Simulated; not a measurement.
# A computed series for YN: response to strain

Take YN in the rock salt structure (space group Fm-3m, No. 225; a = 4.856 Å) as the base. Axes: x, y, z lie along the cube axes.

Strains are applied to the cell and any free atomic positions relax; under biaxial strain the out-of-plane vector relaxes too; under stress the whole cell relaxes.

The values are results of an electronic-structure code, PBEsol, PAW, cutoff 420 eV, no spin-orbit coupling, not measurements.

Notes on the quantities. energy relative to the base: free energy F.

| change | energy relative to the base | band gap | shortest interatomic distance |
|---|---|---|---|
| base | 0 meV/atom | 0.08 eV | 2.428 Å |
| biaxial strain −1.64 %, plane normal [001], relaxed out of plane | +10 meV/atom | zero | 2.388 Å |
| biaxial strain −0.63 %, plane normal [001], relaxed out of plane | +1.4 meV/atom | zero | 2.413 Å |
| isotropic strain +0.99 % | +6.5 meV/atom | 0.13 eV | 2.452 Å |
| uniaxial strain ε_yy = +0.80 % | +1.0 meV/atom | 0.07 eV | 2.428 Å |
| uniaxial strain ε_zz = −1.45 % | ? | zero | 2.393 Å |
| uniaxial stress, 8 GPa compression along x | +7.6 meV/atom | zero | 2.374 Å |
| tensor shear ε_xz = −1.77 % | +7.1 meV/atom | zero | 2.428 Å |
| uniaxial stress, 5 GPa compression along x | +3.2 meV/atom | zero | 2.393 Å |
| uniaxial stress, 8 GPa tension along z | +11 meV/atom | zero | 2.415 Å |

Question: What belongs in the blanks?

Answer: 
- uniaxial strain ε_zz = −1.45 %, energy relative to the base: +3.5 meV/atom

The mesh was chosen for an insulator and is coarse for the gapless case. Stability under load was not tested beyond the relaxation. All final runs are without spin polarisation. Gaps under 0.05 eV, about the width of the smearing, are given as zero. The zero or small gap of YN can change with the level of theory.
